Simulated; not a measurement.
## Pulling apart hcp Be on a (10-10) plane

A periodic column of 14 atoms of hcp Be on a (10-10) plane, 13.7 Å high with a cross-section of 8.07 Å², is opened rigidly by δ between two planes (Be and Be) that lie 1.31 Å apart in the crystal; no atom relaxes. E is the energy per area over the closed crystal. It reaches 3.93 J/m² at δ = 3.5 Å and 3.950 J/m² at 7 Å, which is taken as W, the work of separation into unrelaxed faces. Rose's binding relation, made for metals, has E = W·[1 - (1 + t)·exp(-t)] with t = δ/λ, so each row gives a t, and t should be a line through zero in δ. At large t a small error in W moves t much: 1 % in W is about 0.05 at t = 3. Method: PBE (plane waves to 420 eV, PAW). All rows share a 18×12×3 k mesh and Fermi-Dirac smearing of 0.1 eV (energies taken to zero smearing), without spin polarisation or spin-orbit coupling.

```
δ (Å)     t  E (J/m²)
-----  ----  --------
0.30   0.59     0.472
0.45   0.92     0.921
0.60   1.25     1.408
0.80   1.73     2.039
1.00   2.24     2.588
1.70      ?         ?
```

Taking a straight line for t over the 5 complete rows: With u = δ - 0.63, the rows have u = -0.33000, -0.18000, -0.03000, 0.17000, 0.37000. Means: u 0, t 1.346. About the means, the sum of products is 0.72510 and the sum of squares of u is 0.30800; the slope is their ratio. Least squares gives t = 1.346 + 2.354·u. Residuals (row less fit): 0.021, -0.002, -0.025, -0.016, 0.023; standard error 0.025 (degrees of freedom: 3). The slope gives λ = 0.42 Å, and the line's value at δ = 0 is -0.14, where the relation has zero. The relation's largest opening stress is W/(e·λ) = 3.950/(2.718 × 0.42) × 10 = 35 GPa; the steepest step between computed openings has 32 GPa.

What does the fit predict for t at δ = 1.70, and how far is the calculated value from it?

u = 1.07000, so t = 1.346 + 2.354 × 1.07000 = 3.865. The calculation gives 3.88, 0.015 above the prediction (0.5 % of the range of t in the table). The row lies outside the fitted rows, so this is an extrapolation.

 Openings of 0.15, 1.3, 2.2 and 2.8 Å were run too and aren't shown. Only series are tabulated where E rises all the way to W of 0.6 J/m² or more and the shown t lie near a line through zero, so the table doesn't show how often the relation holds.

In energy, the predicted t means E = 3.950 × [1 - (1 + 3.86)·exp(-3.86)] = 3.55 J/m², against 3.55 J/m² from the run.

Each row is one calculation, so residuals can be the form's limits or numerical noise.
